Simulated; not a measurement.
Base system: MoSi2 (space group P6_222, No. 180; a = 4.613 Å, c = 6.609 Å; a cell from a computed database, its experimental status unchecked). Axes: x lies along a and z along c of the hexagonal cell.

(Cell as relaxed with PBE.)

Levels (PAW, earlier PAW set): PBE (420 eV, no SOC); r2SCAN (500 eV, no spin-orbit coupling).

Each level relaxes its own structure.

| base | PBE | r2SCAN |
|---|---|---|
| volume per atom | 13.54 Å³ | 13.30 Å³ |
| lattice parameter a | 4.613 Å | 4.585 Å |
| band gap | 0.06 eV | 0.16 eV |

Now apply this change: uniaxial stress, 1 GPa compression along z, with the cell and atoms free to relax against it.

```json
[
 {"quantity": "strain response (xx, yy, zz)", "PBE": "(+0.07, +0.07, −0.28) %", "r2SCAN": "(+0.06, +0.06, −0.26) %"},
 {"quantity": "smallest direct gap", "PBE": "0.51 eV", "r2SCAN": "0.68 eV"},
 {"quantity": "shortest interatomic distance", "PBE": "2.558 Å", "r2SCAN": "2.545 Å"}
]
```

PBE's smallest direct gap lies 0.17 eV below r2SCAN's; PBE's shortest interatomic distance lies 0.013 Å above r2SCAN's (0.5 %). Neither level is exact; r2SCAN is the comparison here, not a measurement.

Stability under load was not tested beyond the relaxation. A zero or small gap of MoSi2 can be the functional's error rather than a property of the material.
